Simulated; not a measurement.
# Effect of tensor shear ε_xz = +0.86 % on MgB2

The parent structure is MgB2 (space group P6/mmm, No. 191; a = 3.075 Å, c = 3.525 Å; relaxed with 0.1 eV smearing). Axes: x lies along a and z along c of the hexagonal cell.

It is then changed as follows: a pure shear with ε_xz = ε_zx = 0.0086, atoms relaxed at fixed cell.

All numbers come from plane-wave PAW DFT at the PBE level (unnamed code 420 eV), spin-orbit coupling left out. Γ-centred 22×22×16 mesh, Fermi–Dirac width 0.1 eV.

| quantity | base | changed | shift |
|---|---|---|---|
| volume per atom | 9.62 Å³ | 9.62 Å³ | 0.00 Å³ |
| space group | P6/mmm (No. 191) | C2/m (No. 12) | – |
| shortest interatomic distance | 1.776 Å | 1.776 Å | 0.000 Å |
| energy relative to the base (free energy F) | 0 meV/atom | +0.6 meV/atom | +0.6 meV/atom |
| pressure (mean of the normal stresses, compression positive) | 0.0 GPa | 0.0 GPa | 0.0 GPa |
| band gap | zero | zero | – |
| stress (xx, yy, zz, yz, xz, xy; compression positive) | – | (0.0, 0.0, 0.1, 0.0, -1.2, 0.0) GPa | – |

Cost of the whole job for the changed cell (relaxation, final SCF and bands): about 80 core-seconds (a rough figure).

The cells carry an imposed strain or load. No phonon test of stability was made. All final runs are without spin polarisation.
